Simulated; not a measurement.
Here is the system:

End structure of H on the 1x1 (0001) surface of hcp Y, one in a 1x1 cell, started at the site 'hollow Y-Y-Y over Y at depth 2.8 Å':

```xyz
5
Lattice="3.6577 0.0000 0.0000 -1.8288 3.1676 0.0000 0.0000 0.0000 28.0000" Properties=species:S:1:pos:R:3 pbc="T T T"
Y      1.8288     1.0559     9.7832
Y      0.0000     2.1118    12.5498
Y      1.8288     1.0559    15.4135
Y      0.0000     2.1118    18.3441
H      1.8288     1.0559    19.3125
```

Set-up: 5 atoms, 8.4 Å thick at the start under the adsorbate (thin: gaps and levels are the slab's own); mesh 10x10x1; 0.1 eV smearing; dipole correction on; 2 atoms held, the rest relaxed; held to the start's symmetry, so lower structures may exist; no spin, no spin-orbit, no U, no dispersion correction. At the end it is bonded to 3 Y. In PBE it is, or lies within 0.03 eV of, the lowest of the starts that converged.

A negative adsorption energy means that the adsorbate is more stable on the surface than in its reference.

Give the change of the work function at the level PBE.

0.20 eV

What change of the step from the bottom to the top vacuum level, against the clean slab does PBE give?

0.21 eV

Predict the adsorption energy against ½ H2(g) from PBE.

-86 kJ/mol

Predict the work function of the top face from PBE.

3.55 eV
